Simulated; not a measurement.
**(V,W)N alloys, rock salt start, 16-atom cells**

Cells and atoms relaxed. The end members and cells 1, 4, 6 and 7 kept their high symmetry, which can hold them in an unstable structure. Cells 2, 3 and 5 distorted to low symmetry, so their much lower enthalpies include the energy gained by distorting, which the end members were not given, and are not a measure of mixing alone. Order is of the mixed sites (0 random, negative unlike neighbours favoured); cells of high symmetry are ordered arrangements. Enthalpies are against end members in the rock salt type. WN need not be stable in the rock salt type, so that mixing against the stable forms can cost more.

The numbers are results of PBE (plane waves to 420 eV, PAW), not measurements. Scalar-relativistic, without spin–orbit coupling; the runs are not spin-polarised; with elements this heavy it can move edges by tenths of an eV.

| site fractions | space group | order in the first shell | volume (Å³/atom) | mixing enthalpy (meV a site of the first mixed sublattice) |
|---|---|---|---|---|
| (1) V 0.125, W 0.875 | Fm-3m | -0.14 | 10.12 | -44 |
| (2) V 0.250, W 0.750 | P1 | -0.11 | 9.96 | -545 |
| (3) V 0.500, W 0.500 | Cm | -0.17 | 9.59 | -378 |
| (4) V 0.500, W 0.500 | R-3m | 0.00 | 9.52 | -122 |
| (5) V 0.500, W 0.500 | P1 | -0.33 | 9.60 | -351 |
| (6) V 0.500, W 0.500 | R-3m | 0.00 | 9.52 | -122 |
| (7) V 0.750, W 0.250 | Cmmm | -0.11 | 9.15 | … |

Q: Complete the blanks.

A: 
- (7) V 0.750, W 0.250, mixing enthalpy (meV a site of the first mixed sublattice): -62
